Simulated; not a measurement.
NaOH (Cmcm, No. 63; cell taken from a computed entry), treated with PBE-D4 (PAW).

Settings: plane-wave cutoff 500 eV, scalar-relativistic PAW data made under PBE.

Computed at the level's own relaxed cell.

Q: Estimate the equilibrium volume per atom that the calculation returns.

A: 
- equilibrium volume per atom: 10.85 Å³/atom

Note: the relaxation could not lower the start's symmetry, so the cell can be a saddle point above a distorted one.

Cost on a shared machine: roughly 100 core-seconds.
